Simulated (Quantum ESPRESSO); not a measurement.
**A self-consistent single point of CaGaSiH (P3m1, 4 atoms in the cell) with Quantum ESPRESSO**

Method of the run: PBEsol, GBRV 1.5 ultrasoft (PBESOL) pseudopotentials (plane waves; Quantum ESPRESSO 7.5).

This input was run:

```fortran
&control
 calculation = 'scf',
 outdir = './tmp',
 pseudo_dir = './',
 tprnfor = .true.,
 tstress = .true.,
/
&system
 ibrav = 0,
 nat = 4,
 ntyp = 4,
 ecutwfc = 50,
 ecutrho = 250,
 occupations = 'smearing',
 smearing = 'fd',
 degauss = 0.00147,
/
&electrons
 conv_thr = 1.0e-11,
 mixing_beta = 0.3,
/
ATOMIC_SPECIES
Ca    40.0780  ca_pbesol_v1.uspp.F.UPF
Ga    69.7230  ga_pbesol_v1.4.uspp.F.UPF
Si    28.0850  si_pbesol_v1.uspp.F.UPF
H      1.0080  h_pbesol_v1.4.uspp.F.UPF
ATOMIC_POSITIONS crystal
Ca    0.00000000    0.00000000    0.00000000
Ga    0.66666667    0.33333333    0.55680000
Si    0.33333333    0.66666667    0.43370000
H     0.66666667    0.33333333    0.92500000
K_POINTS automatic
6 6 5  0 0 0
CELL_PARAMETERS angstrom
   4.09110027     0.00000000     0.00000000
  -2.04555014     3.54299676     0.00000000
   0.00000000     0.00000000     4.76280000
```

The program printed (abridged):

```
     Message from routine setup:
     using ibrav=0 with symmetry is DISCOURAGED, use correct ibrav instead
     G-vector sticks info
     --------------------
     sticks:   dense  smooth     PW     G-vecs:    dense   smooth      PW
     Sum        1039     823    241                31143    22259    3587

     bravais-lattice index     =            0
     lattice parameter (alat)  =       7.7311  a.u.
     unit-cell volume          =     465.8754 (a.u.)^3
     number of atoms/cell      =            4
     number of atomic types    =            4
     number of electrons       =        34.00
     number of Kohn-Sham states=           21
     kinetic-energy cutoff     =      50.0000  Ry
     charge density cutoff     =     250.0000  Ry
     scf convergence threshold =      1.0E-11
     mixing beta               =       0.3000
     number of iterations used =            8  plain     mixing
     Exchange-correlation= SLA  PW   PSX  PSC
                           (   1   4  10   8   0   0   0)

     crystal axes: (cart. coord. in units of alat)
               a(1) = (   1.000000   0.000000   0.000000 )
               a(2) = (  -0.500000   0.866025   0.000000 )
               a(3) = (   0.000000   0.000000   1.164186 )

     reciprocal axes: (cart. coord. in units 2 pi/alat)
               b(1) = (  1.000000  0.577350 -0.000000 )
               b(2) = (  0.000000  1.154701  0.000000 )
               b(3) = (  0.000000 -0.000000  0.858970 )

     ./ca_pbesol_v1.uspp.F.UPF
     Pseudo is Ultrasoft + core correction, Zval = 10.0
     Using radial grid of  845 points,  6 beta functions with:
     Q(r) pseudized with  8 coefficients,  rinner =    1.500   1.500   1.500
                                                       1.500   1.500

     ./ga_pbesol_v1.4.uspp.F.UPF
     Pseudo is Ultrasoft + core correction, Zval = 19.0
     Using radial grid of  871 points,  6 beta functions with:
     Q(r) pseudized with  8 coefficients,  rinner =    1.250   1.250   1.250
                                                       1.250   1.250

     ./si_pbesol_v1.uspp.F.UPF
     Pseudo is Ultrasoft + core correction, Zval =  4.0
     Using radial grid of  899 points,  6 beta functions with:
     Q(r) pseudized with  8 coefficients,  rinner =    0.900   0.900   0.900
                                                       0.900   0.900

     ./h_pbesol_v1.4.uspp.F.UPF
     Pseudo is Ultrasoft, Zval =  1.0
     Using radial grid of  615 points,  2 beta functions with:
     Q(r) pseudized with  8 coefficients,  rinner =    0.700

     atomic species   valence    mass     pseudopotential
     Ca               10.00    40.07800     Ca( 1.00)
     Ga               19.00    69.72300     Ga( 1.00)
     Si                4.00    28.08500     Si( 1.00)
     H                 1.00     1.00800     H ( 1.00)

      6 Sym. Ops. (no inversion) found

   Cartesian axes

     site n.     atom                  positions (alat units)
         1        Ca     tau(   1) = (   0.0000000   0.0000000   0.0000000  )
         2        Ga     tau(   2) = (   0.5000000   0.2886751   0.6482185  )
         3        Si     tau(   3) = (  -0.0000000   0.5773503   0.5049073  )
         4        H      tau(   4) = (   0.5000000   0.2886751   1.0768717  )

     number of k points=    27  Fermi-Dirac smearing, width (Ry)=  0.0015
                       cart. coord. in units 2pi/alat
        k(    1) = (   0.0000000   0.0000000   0.0000000), wk =   0.0111111
        k(    2) = (   0.0000000   0.0000000   0.1717939), wk =   0.0222222
        k(    3) = (   0.0000000   0.0000000   0.3435878), wk =   0.0222222
   [... 24 lines left out ...]

     Dense  grid:    31143 G-vectors     FFT dimensions: (  40,  40,  45)

     Smooth grid:    22259 G-vectors     FFT dimensions: (  36,  36,  45)

     Initial potential from superposition of free atoms

     starting charge      32.9942, renormalised to      34.0000

     Self-consistent Calculation

     iteration #  1     ecut=    50.00 Ry     beta= 0.30
     Davidson diagonalization with overlap
     ethr =  1.00E-02,  avg # of iterations =  3.6

     total energy              =    -500.07451535 Ry
     estimated scf accuracy    <       2.84230412 Ry

     iteration #  2     ecut=    50.00 Ry     beta= 0.30
     Davidson diagonalization with overlap
     ethr =  8.36E-03,  avg # of iterations =  2.0

     total energy              =    -500.66406301 Ry
     estimated scf accuracy    <       0.06085006 Ry

     iteration #  3     ecut=    50.00 Ry     beta= 0.30
     Davidson diagonalization with overlap
     ethr =  1.79E-04,  avg # of iterations =  4.6

     total energy              =    -500.66598644 Ry
     estimated scf accuracy    <       0.01854302 Ry

   [... 9 blocks of this kind left out ...]

     iteration # 13     ecut=    50.00 Ry     beta= 0.30
     Davidson diagonalization with overlap
     ethr =  4.43E-13,  avg # of iterations =  3.7

     total energy              =    -500.66872977 Ry
     estimated scf accuracy    <          4.5E-11 Ry

     iteration # 14     ecut=    50.00 Ry     beta= 0.30
     Davidson diagonalization with overlap
     ethr =  1.33E-13,  avg # of iterations =  2.4

     End of self-consistent calculation

          k = 0.0000 0.0000 0.0000 (  2727 PWs)   bands (ev):

   -86.0926 -86.0674 -86.0674 -32.8085 -13.9662 -13.8517 -13.8517  -6.7210
    -6.6643  -6.6643  -6.6096  -6.6096  -2.3482   3.6274   6.0509   7.5113
     7.5113   9.3639  11.1965  11.1965  11.7798

          k = 0.0000 0.0000 0.1718 (  2780 PWs)   bands (ev):

   -86.0928 -86.0676 -86.0676 -32.8084 -13.9727 -13.8514 -13.8514  -6.7175
    -6.6647  -6.6647  -6.6098  -6.6098  -2.1752   2.7199   6.9790   7.6649
     7.6649   9.6027  10.4197  10.4197  11.4686

   [... 25 blocks of this kind left out ...]

     the Fermi energy is     8.3380 ev

!    total energy              =    -500.66872977 Ry
     estimated scf accuracy    <          6.8E-12 Ry
     smearing contrib. (-TS)   =      -0.00000005 Ry
     internal energy E=F+TS    =    -500.66872972 Ry

     The total energy is F=E-TS. E is the sum of the following terms:
     one-electron contribution =    -439.65785570 Ry
     hartree contribution      =     229.89776876 Ry
     xc contribution           =     -64.74242538 Ry
     ewald contribution        =    -226.16621741 Ry

     convergence has been achieved in  14 iterations

     Forces acting on atoms (cartesian axes, Ry/au):

     atom    1 type  1   force =     0.00000000   -0.00000000   -0.00092508
     atom    2 type  2   force =     0.00000000    0.00000000   -0.00103349
     atom    3 type  3   force =     0.00000000    0.00000000    0.00116299
     atom    4 type  4   force =     0.00000000    0.00000000    0.00079558

     Total force =     0.001977     Total SCF correction =     0.000012

          total   stress  (Ry/bohr**3)                   (kbar)     P=      -24.08
  -0.00016201  -0.00000000   0.00000000          -23.83       -0.00        0.00
  -0.00000000  -0.00016201   0.00000000           -0.00      -23.83        0.00
   0.00000000   0.00000000  -0.00016712            0.00        0.00      -24.58

   JOB DONE.
```

The run converged in 14 iterations.

The starting cell comes from a database of computed structures (which also holds hypothetical and non-ambient phases and stackings), without a prior relaxation at this level.

Cost on one core of a shared machine: roughly 40 s.
